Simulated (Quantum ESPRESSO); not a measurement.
Quantum ESPRESSO 7.5, DFT, PBE, plane waves, SSSP 1.1.2 efficiency PBE: MoS2 sheet, 1x1, atoms displaced, 3 atoms. Basis and mesh were picked for this test and aren't claimed converged.

```yaml
cell: 3.16, 3.16, 33.13 Å; 90, 90, 120°
distance_to_the_nearest_atom: 2.36 to 2.43 Å
task: scf
k mesh: 8×8×1
ecutwfc: 45 Ry
ecutrho: 360 Ry
occupations: fixed
conv_thr: 3e-09 Ry
tprnfor: true
tstress: false
k-point pools (-nk): 8
mixing_mode: plain (default)
mixing_beta: 0.7 (default)
mixing_ndim: 8 (default)
k-points computed: 34
bands: 13
electrons: 26
G-vectors of the density: 222523
FFT grid: 40×40×384
```

One run each.

All on 8 ranks. Base settings, kept where nothing else is said: diago_david_ndim = 2 (default), diagonalization = david (default), diago_rmm_ndim = 4 (default), diago_rmm_conv = false (default), diago_full_acc = false (default), diago_cg_maxiter = 20 (default) (diago_thr_init not set). The settings tried:
- diagonalization = rmm-davidson
- the base settings
- diagonalization = rmm-davidson, diago_rmm_ndim = 2
- diagonalization = rmm-paro
- diagonalization = paro
- diagonalization = rmm-davidson, diago_rmm_ndim = 6
- diago_david_ndim = 4
- diago_full_acc = true
- diagonalization = cg, diago_cg_maxiter = 5
- diago_david_ndim = 3
- diagonalization = cg
- diago_thr_init = 1e-05
- diagonalization = rmm-davidson, diago_rmm_conv = true

Problem. Which settings need the fewest SCF iterations, which the most, and do any fail to converge?

Solution. Fewest SCF iterations: diagonalization = paro (9). Most among those that reach the base run's result: diagonalization = rmm-davidson, diago_rmm_ndim = 2 (77). All converged.

| setting | SCF iterations | end |
|---|---|---|
| diagonalization = paro | 9 | converged |
| diago_david_ndim = 3 | 14 | converged |
| diago_david_ndim = 4 | 14 | converged |
| diagonalization = cg | 14 | converged |
| diagonalization = cg, diago_cg_maxiter = 5 | 18 | converged |
| the base settings | 21 | converged |
| diago_full_acc = true | 21 | converged |
| diago_thr_init = 1e-05 | 21 | converged |
| diagonalization = rmm-davidson, diago_rmm_ndim = 6 | 40 | converged |
| diagonalization = rmm-davidson, diago_rmm_conv = true | 62 | converged |
| diagonalization = rmm-paro | 63 | converged |
| diagonalization = rmm-davidson | 64 | converged |
| diagonalization = rmm-davidson, diago_rmm_ndim = 2 | 77 | converged |

An iteration's cost differs between solvers, so these counts don't give the time.
